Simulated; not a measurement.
Start of a relaxation of hexagonal WC (1 0 0) on zinc-blende GaAs (0 0 1) (film strained to the substrate, started from cuts of the bulks and a machine-learned relaxation; slabs As6Ga5 and W8C8, which can lie off the formulas), prepared with a machine-learned potential:

```yaml
crystal:
  lattice:
    - [4.06279, 0.00000, 0.05509]
    - [0.00000, 4.06279, -0.06519]
    - [1.38575, 0.57817, 26.54602]
  atoms:
    - { symbol: As, position: [0.97380, 0.36283, 0.13873] }
    - { symbol: As, position: [0.51562, 0.86041, 0.02323] }
    - { symbol: As, position: [0.88264, 0.38316, 0.35756] }
    - { symbol: As, position: [0.42756, 0.88555, 0.24828] }
    - { symbol: As, position: [0.72767, 0.36190, 0.57923] }
    - { symbol: As, position: [0.32084, 0.87340, 0.46645] }
    - { symbol: Ga, position: [0.95134, 0.85811, 0.19436] }
    - { symbol: Ga, position: [0.49604, 0.35735, 0.08570] }
    - { symbol: Ga, position: [0.84298, 0.88472, 0.41140] }
    - { symbol: Ga, position: [0.40908, 0.38398, 0.30296] }
    - { symbol: Ga, position: [0.25334, 0.37022, 0.52101] }
    - { symbol: W, position: [0.18096, 0.37641, 0.64945] }
    - { symbol: W, position: [0.68063, 0.87506, 0.64703] }
    - { symbol: C, position: [0.16847, 0.87575, 0.67427] }
    - { symbol: C, position: [0.66411, 0.37533, 0.68195] }
    - { symbol: W, position: [0.38473, 0.62552, 0.74331] }
    - { symbol: W, position: [0.88641, 0.12388, 0.74341] }
    - { symbol: C, position: [0.36965, 0.12255, 0.77529] }
    - { symbol: C, position: [0.87179, 0.62457, 0.77534] }
    - { symbol: W, position: [0.59154, 0.87082, 0.84046] }
    - { symbol: W, position: [0.09160, 0.37074, 0.84019] }
    - { symbol: C, position: [0.57785, 0.36956, 0.87170] }
    - { symbol: C, position: [0.07782, 0.86948, 0.87167] }
    - { symbol: W, position: [0.80142, 0.11831, 0.93885] }
    - { symbol: W, position: [0.29721, 0.61321, 0.93886] }
    - { symbol: C, position: [0.78971, 0.61645, 0.96691] }
    - { symbol: C, position: [0.28646, 0.11203, 0.96682] }
```

Level of theory: PBE (plane waves to 420 eV, PAW). No spin–orbit coupling; the runs are not spin-polarised. Its k-point mesh 8×8×1, Fermi–Dirac width 0.05 eV.

Held fixed: cell quantities a, b, gamma; free forces relaxed under 0.04 eV/Å.

Task: What does it relax into, and how much energy is released?

Result: The energy falls by 0.406 eV, and the end has space group P1.

```yaml
crystal:
  lattice:
    - [4.06241, 0.00041, 0.07847]
    - [0.00022, 4.06256, -0.07838]
    - [1.53740, 0.49331, 26.62592]
  atoms:
    - { symbol: As, position: [0.95711, 0.37019, 0.14038] }
    - { symbol: As, position: [0.51145, 0.87045, 0.02181] }
    - { symbol: As, position: [0.84802, 0.37105, 0.35707] }
    - { symbol: As, position: [0.40213, 0.87053, 0.24899] }
    - { symbol: As, position: [0.73378, 0.37120, 0.58089] }
    - { symbol: As, position: [0.29325, 0.87152, 0.46570] }
    - { symbol: Ga, position: [0.92935, 0.87051, 0.19513] }
    - { symbol: Ga, position: [0.48481, 0.37009, 0.08543] }
    - { symbol: Ga, position: [0.82100, 0.87135, 0.41126] }
    - { symbol: Ga, position: [0.37526, 0.37081, 0.30309] }
    - { symbol: Ga, position: [0.26469, 0.37174, 0.51973] }
    - { symbol: W, position: [0.19787, 0.37102, 0.65069] }
    - { symbol: W, position: [0.69834, 0.87134, 0.64925] }
    - { symbol: C, position: [0.18269, 0.87129, 0.68032] }
    - { symbol: C, position: [0.68184, 0.37143, 0.68231] }
    - { symbol: W, position: [0.39910, 0.62223, 0.74470] }
    - { symbol: W, position: [0.90144, 0.12058, 0.74469] }
    - { symbol: C, position: [0.38454, 0.12161, 0.77659] }
    - { symbol: C, position: [0.88405, 0.62122, 0.77659] }
    - { symbol: W, position: [0.60271, 0.87131, 0.83991] }
    - { symbol: W, position: [0.10262, 0.37131, 0.84005] }
    - { symbol: C, position: [0.58669, 0.37143, 0.87179] }
    - { symbol: C, position: [0.08675, 0.87137, 0.87166] }
    - { symbol: W, position: [0.80700, 0.12439, 0.93513] }
    - { symbol: W, position: [0.30283, 0.61837, 0.93512] }
    - { symbol: C, position: [0.78208, 0.63090, 0.96306] }
    - { symbol: C, position: [0.29989, 0.11206, 0.96304] }
```
